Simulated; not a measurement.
Start of a relaxation of (Ga,In)(As,P) alloy cell Ga13In3As12P4 (zinc blende start), prepared with a machine-learned potential:

```xyz
32
Lattice="-5.7732 5.7727 5.7732 5.7727 -5.7732 5.7732 5.7737 5.7737 -5.7737" Properties=species:S:1:pos:R:3 pbc="T T T"
Ga     5.8079     2.9585    -2.8445
Ga     5.8448    -0.0422    -0.0348
Ga     5.8498    -2.8095     2.9523
Ga     2.8311     5.7176    -2.8311
Ga     0.0390    -0.0714    -0.0390
Ga     2.8208     2.9636    -0.0772
In     2.8443    -0.0431     2.9296
Ga     5.8448     2.9212     2.9287
Ga     2.8148    -2.8477     5.7341
Ga     0.0772     5.7073    -0.0772
Ga     0.0390     2.9255     2.9579
In     2.8436     5.7300     2.9284
Ga     0.0343    -0.0427     5.7016
Ga     2.8440     2.9580     5.7384
In    -2.9296     5.7307     2.9296
Ga    -2.9292     2.9207     5.7015
P      1.3712    -1.5162     4.4027
As     7.2284     1.4281     1.4584
P      1.4547     4.3412    -1.4547
As    -1.4589     1.4276     4.3179
As     1.3769     1.5058     1.3806
As     4.3967     4.2638     1.3791
As     4.3936     1.5100     4.3958
P     -4.4027     4.2577     4.4027
As    -1.3806     4.2634     1.3806
As     1.3774     7.2832     1.3791
P      1.3705     4.2569     4.4015
As     4.3920    -4.2673     4.3963
As     1.3769     1.5069     7.1496
As     4.3148     4.3422    -4.3148
As     4.3967     1.5074    -1.3774
As     4.3936    -1.5093     1.3764
```

All values below come from PBE (plane waves to 420 eV, PAW). No spin–orbit coupling. Its k-point mesh 3×3×3, Fermi–Dirac width 0.01 eV.

Held fixed: nothing of the cell; free forces relaxed under 0.03 eV/Å.

Q: What does it relax into, and how much energy is released?

A: The energy falls by 0.248 eV, and the end has space group R3m, which the start had and the run cannot lower.

```xyz
32
Lattice="-5.7672 5.7601 5.7672 5.7601 -5.7672 5.7672 5.7744 5.7744 -5.7744" Properties=species:S:1:pos:R:3 pbc="T T T"
Ga     5.7728     2.9368    -2.8508
Ga     5.8151    -0.0346    -0.0056
Ga     5.8144    -2.8311     2.9040
Ga     2.8645     5.7463    -2.8645
Ga     0.0042    -0.0270    -0.0042
Ga     2.8632     2.9361    -0.0543
In     2.8582    -0.0229     2.9048
Ga     5.8151     2.8874     2.9164
Ga     2.8513    -2.8812     5.7630
Ga     0.0543     5.7451    -0.0543
Ga     0.0042     2.8860     2.9088
In     2.8625     5.7443     2.9018
Ga    -0.0016    -0.0417     5.7194
Ga     2.8437     2.9297     5.7616
In    -2.9048     5.7401     2.9048
Ga    -2.9236     2.8803     5.7194
P      1.3882    -1.5095     4.3913
As     7.2278     1.4248     1.4571
P      1.4694     4.3513    -1.4694
As    -1.4642     1.4176     4.3067
As     1.3916     1.5120     1.3699
As     4.3963     4.2584     1.3867
As     4.3734     1.5109     4.3907
P     -4.3913     4.2701     4.3913
As    -1.3699     4.2734     1.3699
As     1.3766     7.2782     1.3867
P      1.3759     4.2577     4.3718
As     4.3902    -4.2553     4.3756
As     1.3694     1.4880     7.1382
As     4.3102     4.3496    -4.3102
As     4.3963     1.4951    -1.3766
As     4.3734    -1.5089     1.3709
```
